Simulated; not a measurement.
The reference is InSb in the zinc blende structure (space group F-43m, No. 216; a = 6.450 Å). Axes: x, y, z lie along the cube axes.

Calculations: LDA (PAW, spin-orbit coupling left out). At this level the base has no gap, whereas real InSb is a narrow-gap semiconductor: the s-like level at Γ, which should be the conduction-band minimum, falls below the threefold p-like level.

Base values:

| Item | Result |
|---|---|
| Pressure | 0.0 GPa |
| Shortest interatomic distance | 2.793 Å |

The change: a pure shear with ε_xy = ε_yx = 0.0029, atoms relaxed at fixed cell.

Q: Estimate the effect on the valley order, pressure, energy relative to the base and shortest interatomic distance.

A: The valley order (the lowest conduction-band minima on the path, energy above the VBM, named in the base's zone) comes out as Γ 0.01 eV (a p-like level split off by the shear, not the s-like valley of real InSb); L along [1-11] 0.39 eV; L along [11-1] 0.44 eV; a point along [001], about 0.8 Å⁻¹ from Γ 1.11 eV; the pressure (mean of the normal stresses, compression positive) remains 0.0 GPa; the energy is nearly the same; the shortest interatomic distance stays essentially unchanged (2.791 Å against 2.793 Å in the base).

With Sb present, leaving out spin-orbit coupling can change the band edges. The cells carry an imposed strain or load. Whether these cells are dynamically stable was not tested. The final runs are not spin-polarised.
